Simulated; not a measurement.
Structures of equal composition on the (113) surface of silicon: 1 pair of surface atoms bonded, Ge on one of 4 surface atoms, no caps; 1 pair of surface atoms bonded, Ge on one of 4 atoms of the third shell, no caps; 1 pair of surface atoms bonded, Ge on one of 4 atoms under the surface, no caps. The slabs share one bottom face, and each structure is named by its start. These are constructed structures in small cells; real faces may alloy, dewet or reconstruct in larger ones, and not all known structures of the face are among them. Slabs of about 17 Å, Fermi-Dirac smearing of 0.025 eV. Bottom of the slabs: built like the top, H on every dangling bond, free. Relaxed from the named starts with such symmetry as they have, on meshes of like density; energies extrapolated to zero smearing; spin only where a row says so; no spin-orbit coupling, no U. Brackets mark spin-polarised runs, whose order is one that fits the cell. Where a second, spin-polarised start was run, the lower counts.

Computed with PBE (plane waves to 420 eV, PAW).

Task: Rank these by energy per 1x1 cell (lowest first), as PBE gives it.

Result: 1 pair of surface atoms bonded, Ge on one of 4 surface atoms, no caps (0.000 eV, gap 0.55 eV on the mesh), 1 pair of surface atoms bonded, Ge on one of 4 atoms under the surface, no caps (0.141 eV, gap 0.59 eV on the mesh), 1 pair of surface atoms bonded, Ge on one of 4 atoms of the third shell, no caps (0.171 eV, gap 0.57 eV on the mesh)
